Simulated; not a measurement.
The parent structure is SnSe in the rock salt structure (space group Fm-3m, No. 225; a model cell).

```
CELL_PARAMETERS angstrom
      0.00000     3.03044     3.03044
      3.03044     0.00000     3.03044
      3.03044     3.03044     0.00000
ATOMIC_POSITIONS crystal
  Sn 0.50000 0.50000 0.50000
  Se 0.00000 0.00000 0.00000
```

Cartesian axes are those of the cell as printed.

The values are results of PBE, no spin-orbit coupling, not measurements.

Strains are applied to the cell and any free atomic positions relax.

One change was made to it. Results:

```tsv
quantity	base	after
pressure (mean of the normal stresses, compression positive)	0.0 GPa	0.6 GPa
energy relative to the base (free energy F)	0 meV/atom	+5.7 meV/atom
```

Task: Which change produced these results?
(A) tensor shear ε_xy = −2.93 %
(B) tensor shear ε_xz = +3.08 %
(C) strain tensor (xx, yy, zz, yz, xz, xy) = (−1.61, −0.14, +0.64, +0.58, +0.52, +1.78) %

Result: C, strain tensor (xx, yy, zz, yz, xz, xy) = (−1.61, −0.14, +0.64, +0.58, +0.52, +1.78) %. For comparison, the pressure in the other runs: tensor shear ε_xy = −2.93 % gives 0.0 GPa; tensor shear ε_xz = +3.08 % gives 0.0 GPa.

A case with no gap was solved on a k-mesh chosen for an insulator, which is coarse for it. Whether these cells are dynamically stable was not tested. The base started in P3_121 and relaxed to Fm-3m at this level. The final runs are not spin-polarised.
